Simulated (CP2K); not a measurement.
Input and output of a self-consistent single point for TiP4O12 (C2/c, 34 atoms in the cell) (CP2K).

Level of theory: PBEsol, GPW, DZVP-MOLOPT-SR-GTH basis, GTH-PBE potentials (GTH_POTENTIALS) in CP2K 2026.2.

```yaml
crystal:
  lattice:
    - [6.98205, 0.00000, 0.00000]
    - [-2.10454, 6.65732, 0.00000]
    - [-0.37225, -0.50809, 9.56835]
  atoms:
    - { symbol: Ti, position: [0.10696, 0.89304, 0.25000] }
    - { symbol: Ti, position: [0.89304, 0.10696, 0.75000] }
    - { symbol: P, position: [0.72414, 0.78264, 0.46561] }
    - { symbol: P, position: [0.27586, 0.21736, 0.53439] }
    - { symbol: P, position: [0.21736, 0.27586, 0.03439] }
    - { symbol: P, position: [0.78264, 0.72414, 0.96561] }
    - { symbol: P, position: [0.34798, 0.71900, 0.02615] }
    - { symbol: P, position: [0.65202, 0.28100, 0.97385] }
    - { symbol: P, position: [0.28100, 0.65202, 0.47385] }
    - { symbol: P, position: [0.71900, 0.34798, 0.52615] }
    - { symbol: O, position: [0.74728, 0.92940, 0.59014] }
    - { symbol: O, position: [0.25272, 0.07060, 0.40986] }
    - { symbol: O, position: [0.07060, 0.25272, 0.90986] }
    - { symbol: O, position: [0.92940, 0.74728, 0.09014] }
    - { symbol: O, position: [0.85280, 0.85920, 0.34476] }
    - { symbol: O, position: [0.14720, 0.14080, 0.65524] }
    - { symbol: O, position: [0.14080, 0.14720, 0.15524] }
    - { symbol: O, position: [0.85920, 0.85280, 0.84476] }
    - { symbol: O, position: [0.58893, 0.76619, 0.02209] }
    - { symbol: O, position: [0.41107, 0.23381, 0.97791] }
    - { symbol: O, position: [0.23381, 0.41107, 0.47791] }
    - { symbol: O, position: [0.76619, 0.58893, 0.52209] }
    - { symbol: O, position: [0.33040, 0.86308, 0.14671] }
    - { symbol: O, position: [0.66960, 0.13692, 0.85329] }
    - { symbol: O, position: [0.13692, 0.66960, 0.35329] }
    - { symbol: O, position: [0.86308, 0.33040, 0.64671] }
    - { symbol: O, position: [0.28352, 0.75744, 0.60913] }
    - { symbol: O, position: [0.71648, 0.24256, 0.39087] }
    - { symbol: O, position: [0.24256, 0.71648, 0.89087] }
    - { symbol: O, position: [0.75744, 0.28352, 0.10913] }
    - { symbol: O, position: [0.71255, 0.49965, 0.90291] }
    - { symbol: O, position: [0.28745, 0.50035, 0.09709] }
    - { symbol: O, position: [0.50035, 0.28745, 0.59709] }
    - { symbol: O, position: [0.49965, 0.71255, 0.40291] }
```

Reference input (self-consistent single point, DFT PBEsol, GPW, DZVP-MOLOPT-SR-GTH basis, GTH-PBE potentials (GTH_POTENTIALS)): CUTOFF = 600 Ry; REL_CUTOFF = 60 Ry; KPOINTS/SCHEME = MONKHORST-PACK 3 3 2; GAMMA_CENTERED = T; XC_FUNCTIONAL = PBE:PBESOL; Ti/BASIS_SET = DZVP-MOLOPT-SR-GTH-q12; Ti/POTENTIAL = GTH-PBE-q12; P/BASIS_SET = DZVP-MOLOPT-SR-GTH-q5; P/POTENTIAL = GTH-PBE-q5; O/BASIS_SET = DZVP-MOLOPT-SR-GTH-q6; O/POTENTIAL = GTH-PBE-q6; METHOD = GPW. This run's input differs from it in these lines:

```diff
@@ -22,3 +22,3 @@
       SCF_GUESS ATOMIC
-      EPS_SCF 1E-6
+      EPS_SCF 0.1
       MAX_SCF 100
```

Log, with long lists cut:

```
 SCF WAVEFUNCTION OPTIMIZATION

  Step     Update method      Time    Convergence         Total energy    Change
     1 NoMix/Diag. 0.30E+00      -     2.03014789      -555.5775967807 -5.56E+02
     2 Broy./Diag. 0.30E+00      -     0.14313835      -526.1589850879  2.94E+01
     3 Broy./Diag. 0.30E+00      -     0.18896860      -545.0702708726 -1.89E+01
     4 Broy./Diag. 0.30E+00      -     0.04677345      -556.1184370634 -1.10E+01
  *** SCF run converged in     4 steps ***

  Overlap energy of the core charge distribution:               0.00000199527011
  Self energy of the core charge distribution:              -1341.63400776679191
  Core Hamiltonian energy:                                    369.44489884062540
  Hartree energy:                                             528.01640923978550
  Exchange-correlation energy:                               -111.94573937225599

  Total energy:                                              -556.11843706336674

 ENERGY| Total FORCE_EVAL ( QS ) energy [hartree]           -553.326794910730769

 FORCES| Atomic forces [hartree/bohr]
 FORCES|   Atom     x               y               z               |f|
 FORCES|      1 -3.09694581E-03  2.26898691E-03  1.31500332E-08   3.83918936E-03
   [... lines left out ...]

 STRESS| Analytical stress tensor [bar]
 STRESS|                        x                   y                   z
 STRESS|      x       -3.03168257930E+04  -7.77306671178E+02   2.12050836358E+03
 STRESS|      y       -7.77306671178E+02  -3.08080698520E+04   2.89414980231E+03
 STRESS|      z        2.12050836358E+03   2.89414980231E+03  -8.00753660747E+03
 STRESS| 1/3 Trace                                            -2.30441440842E+04
```

The run met its very loose threshold of 0.1 after 4 iterations, well short of self-consistency. Against the reference run the free energy rises by 31.8 meV/atom, the pressure goes from 0.02 to -2.30 GPa, the largest force goes from 0.612 to 1.407 eV/Å and the gap on the mesh goes from 2.376 to 2.847 eV.

The starting cell comes from a database of computed structures (which also holds hypothetical and non-ambient phases and stackings), without a prior relaxation at this level. Its lattice was rescaled by a random factor within 2.5 % of one. Values carry the incompleteness of an atom-centred basis. The potentials were made for another functional than the one used. The forces above 1 eV/Å come from the loose SCF threshold, not from the geometry: the reference run's largest is 0.612 eV/Å.

Cost on one core of a shared machine: roughly 50 s.
